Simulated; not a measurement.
We consider P3N5 (C2/c, No. 15; cell taken from a computed entry), described by PBEsol (plane waves, PAW).

Numerical settings: plane-wave cutoff 520 eV, 8×8×4 k mesh (along the axes of the cell as run), Fermi–Dirac smearing 0.01 eV, scalar-relativistic PAW data made under PBE.

Cell (relaxed with PBEsol):

N5P3 is taken in the monoclinic space group C2/c (No. 15), Pearson symbol mS32. Cell: a = 8.163 Å, b = 5.870 Å, c = 9.216 Å, α = 90.00°, β = 115.80°, γ = 90.00°. P1 on 4e sees 2 N at 1.570 Å and 2 N at 1.672 Å. P2 on 8f is surrounded by 2 N at 1.554–1.569 Å and 2 N at 1.703–1.717 Å. N1 on 8f is surrounded by 3 P at 1.672–1.717 Å. N2 on 8f sees 2 P at 1.569 Å (bent). N3 on 4a is coordinated by 2 P at 1.554 Å (linear). (Neighbours: up to the widest gap in distance over summed covalent radii, below 1.35, at either atom.)
(The calculation used a cell of 16 atoms; values per cell refer to that cell.)

Task: Estimate the band gap, smallest direct gap on the k points sampled and direct gap at Γ that the calculation returns.

Result: 
band gap: 3.53 eV (indirect)
smallest direct gap on the k points sampled: 3.79 eV
direct gap at Γ: 4.26 eV

Measured, for comparison: band gap 5.87 ± 0.2 eV (temperature not stated, not corrected to a static lattice, soft X-ray emission and absorption; as tabulated in Tolhurst et al. (2016), doi:10.1002/chem.201601149). Computed (rounded) less measured: band gap -2.34 eV.

Note: this cell isn't known to be the ambient phase, and symmetry holds it in the calculation.

Static lattice: no zero-point or thermal effects.

The result took very roughly 2.3 core-minutes.
